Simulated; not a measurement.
A calculation on α-phase Li3N returned lattice constant a 3.555 Å, lattice parameter c 3.776 Å.

For reference: lattice parameter c 3.866 Å (measured, temperature not stated, no zero-point or thermal correction; as tabulated in "Time-of-flight neutron diffraction study of Li3N at high temperature  Sample …).

### Question
Which level of theory produced these numbers?
A) PBE-D3(BJ)
B) PBE0
C) rVV10
D) HSE06

### Answer
A, PBE-D3(BJ)

The others give: rVV10 3.629 Å, 3.856 Å; PBE0 3.596 Å, 3.840 Å; HSE06 3.595 Å, 3.840 Å.

Unless a cell is named, each level is at its own relaxed cell (HSE06 10.74, PBE-D3(BJ) 10.33, PBE0 10.75, rVV10 10.99 Å³/atom).

The program's density-functional and Hartree–Fock values are scalar-relativistic unless marked +SOC, with PAW data made under PBE.
